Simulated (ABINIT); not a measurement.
Worked example: self-consistent single point of SiS₂ (Ibam, 6 atoms in the cell) in ABINIT.

Computed with PBEsol, norm-conserving pseudopotentials (PseudoDojo nc-sr-04 PBEsol standard) (plane waves; ABINIT).

```
CELL_PARAMETERS angstrom
     -2.94023     5.02241     2.83761
      2.94023    -5.02241     2.83761
      2.94023     5.02241    -2.83761
ATOMIC_POSITIONS crystal
  Si 0.75000 0.75000 0.00000
  Si 0.25000 0.25000 0.00000
  S  0.88475 0.79856 0.68331
  S  0.11525 0.20144 0.31669
  S  0.61525 0.29856 0.91381
  S  0.38475 0.70144 0.08619
```

Reference input (self-consistent single point, DFT, PBE, plane waves, norm-conserving pseudopotentials (PseudoDojo nc-sr-05 PBE standard)): pseudos = [Si.upf, S.upf]; ecut = 56 Ry; ixc = 11; occopt = 3; tsmear = 0.00073499 Ha; ngkpt = 6 6 6; nshiftk = 1; shiftk = 0 0 0; potentials = PseudoDojo nc-sr-05 PBE standard; nband = 22; kptopt = 1; nstep = 100. This run's input differs from it in these lines:

```diff
@@ -1,2 +1,2 @@
-# SiS2, PseudoDojo nc-sr-05 PBE standard
+# SiS2, PseudoDojo nc-sr-04 PBEsol standard
 pp_dirpath "./"
@@ -20,4 +20,4 @@
       Angstrom
-ecut 56 Ry
-ixc 11
+ecut 52 Ry
+ixc -116133
 occopt 3
```

Its files differ too (potentials: PseudoDojo nc-sr-05 PBE standard → PseudoDojo nc-sr-04 PBEsol standard).

Log, with long lists cut:

```
--- !BeginCycle
solver: {iscf: 7, nstep: 100, nline: 4, wfoptalg: 0, }
tolerances: {tolvrs: 1.00E-11, }
...

     iter   Etot(hartree)      deltaE(h)  residm     vres2
 ETOT  1  -52.621142717446    -5.262E+01 3.402E-02 1.501E+02
 ETOT  2  -52.668639630338    -4.750E-02 4.626E-03 2.302E+01
 ETOT  3  -52.672021163432    -3.382E-03 2.189E-03 5.403E-01
 ETOT  4  -52.672087357464    -6.619E-05 2.055E-03 1.953E-01
 ETOT  5  -52.672097920390    -1.056E-05 9.013E-04 1.110E-02
   [... 4 lines left out ...]
 ETOT 10  -52.672098359951    -4.825E-12 6.860E-04 2.639E-08
 ETOT 11  -52.672098359954    -2.842E-12 6.178E-04 3.114E-10
 ETOT 12  -52.672098359952     1.471E-12 4.300E-04 1.257E-11
 ETOT 13  -52.672098359954    -1.577E-12 3.568E-04 1.167E-12
 At SCF step   13       vres2   =  1.17E-12 < tolvrs=  1.00E-11 =>converged.

 Cartesian components of stress tensor (hartree/bohr^3)
  sigma(1 1)=  9.30561824E-05  sigma(3 2)=  0.00000000E+00
  sigma(2 2)=  9.02090340E-05  sigma(3 1)=  0.00000000E+00
  sigma(3 3)=  1.61083858E-04  sigma(2 1)=  0.00000000E+00

 ----iterations are completed or convergence reached----

 reduced coordinates (array xred) for    6 atoms
       0.750000002129      0.750000002129      0.000000000000
       0.250000002129      0.250000002129      0.000000000000
       0.884750001620      0.798560002350      0.683309999713
       0.115250002637      0.201440001907      0.316690000287
       0.615250002637      0.298560002350      0.913810000730
       0.384750001620      0.701440001907      0.086189999270
 cartesian forces (eV/Angstrom) at end:
   [... lines left out ...]
 Fermi (or HOMO) energy (eV) =   1.93708   Average Vxc (eV)=  -7.86411
   [... lines left out ...]
total_energy        : -5.26720983599539E+01
total_energy_eV     : -1.43328068718438E+03
band_energy         : -5.59873400749350E+00
...

-Cartesian components of stress tensor (GPa)         [Pressure= -3.3770E+00 GPa]
- sigma(1 1)=  2.73780695E+00  sigma(3 2)=  0.00000000E+00
- sigma(2 2)=  2.65404096E+00  sigma(3 1)=  0.00000000E+00
- sigma(3 3)=  4.73924992E+00  sigma(2 1)=  0.00000000E+00

 Calculation completed.
```

The run converged in 13 iterations. Against the reference run the pressure goes from -2.10 to -3.38 GPa, the largest force goes from 0.667 to 0.808 eV/Å and the gap on the mesh goes from 2.794 to 2.737 eV.

The starting cell comes from a database of computed structures (which also holds hypothetical and non-ambient phases and stackings), without a prior relaxation at this level. Its lattice was rescaled by a random factor within 2.5 % of one. With a pressure of about -3 GPa the cell is away from its equilibrium volume at this level.

Cost on one core of a shared machine: roughly 10 min.
